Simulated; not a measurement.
The starting structures come from a database of crystals and need not be the phases stable at ambient conditions.

 Where the default PAW files enter, the runs use the earlier of the program's two default sets.

Data:

```xyz
5
Lattice="3.0900 0.0000 0.0000 -1.5450 2.6760 0.0000 0.0000 0.0000 4.9887" Properties=species:S:1:pos:R:3 pbc="T T T"
Li     0.0000     1.7840     4.2791
Li     1.5450     0.8920     0.7095
Ni     0.0000     0.0000     2.4943
O      1.5450     0.8920     3.6618
O      0.0000     1.7840     1.3268
```

Space group of this cell: P-3m1. The cell is taken as given; by PBE its mean pressure is 4.7 GPa.

Signs of the converged moments (0: under 0.4 μB), in the order of the atoms: 0 0 + 0 0.

Imposed collinear ferromagnetic reference state. Couplings at constrained moments on a 12×12×6 mesh. Fermi-Dirac width 0.05 eV. Tables hold the largest couplings alone.

The couplings belong to E = −Σ(i≠j) J_ij e_i·e_j (unit vectors, each pair twice).

Compute, with PBE, the site moments and the largest exchange couplings.

Moments (μB, in spheres of 0.41 times each site's shortest bond): Ni3 1.54.

```json
[
 {"site": "Ni3", "partner": "Ni3", "distance (Å)": "3.09", "neighbours": "6", "J (meV)": "3.15"},
 {"site": "Ni3", "partner": "Ni3", "distance (Å)": "5.35", "neighbours": "6", "J (meV)": "-0.06"},
 {"site": "Ni3", "partner": "Ni3", "distance (Å)": "6.18", "neighbours": "6", "J (meV)": "-0.09"},
 {"site": "Ni3", "partner": "Ni3", "distance (Å)": "7.32", "neighbours": "6", "J (meV)": "-0.31"}
]
```
